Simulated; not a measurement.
**NiSi, pressure series**

Take NiSi (space group P2_13, No. 198; non-magnetic; a cell from a computed database, its experimental status unchecked) as the base.

```yaml
crystal:
  lattice:
    - [4.46807, 0.00000, 0.00000]
    - [0.00000, 4.46807, 0.00000]
    - [0.00000, 0.00000, 4.46807]
  atoms:
    - { symbol: Si, position: [0.65354, 0.15354, 0.34646] }
    - { symbol: Si, position: [0.84646, 0.84646, 0.84646] }
    - { symbol: Si, position: [0.15354, 0.34646, 0.65354] }
    - { symbol: Si, position: [0.34646, 0.65354, 0.15354] }
    - { symbol: Ni, position: [0.35096, 0.85096, 0.64904] }
    - { symbol: Ni, position: [0.14904, 0.14904, 0.14904] }
    - { symbol: Ni, position: [0.85096, 0.64904, 0.35096] }
    - { symbol: Ni, position: [0.64904, 0.35096, 0.85096] }
```

Cell and atoms are relaxed at each pressure.

The values are results of Kohn–Sham DFT with the PBEsol functional, run with PAW and 420 eV plane waves, no spin-orbit coupling, not measurements.

```
P (GPa)  V (Å³/atom)
-------  -----------
-2.00         11.264
-1.00         11.206
0.30          11.133
0.70          11.111
1.50          11.068
3.01          10.989
5.02          10.888
7.52          10.770
10.02         10.659
```

Fit a third-order Birch–Murnaghan equation of state.

Least squares on P(V) = (3B₀/2)[(V₀/V)^(7/3) − (V₀/V)^(5/3)]·[1 + (3/4)(B₀′ − 4)((V₀/V)^(2/3) − 1)] gives V₀ = 11.15 Å³/atom, B₀ = 200 GPa and B₀′ = 4.6.

Load acts through the strain it causes; cell and atoms are relaxed under it. Stability against distortions was not tested. Competing high-pressure phases were not computed. Seeded moments were not kept for the base. The final runs are not spin-polarised.
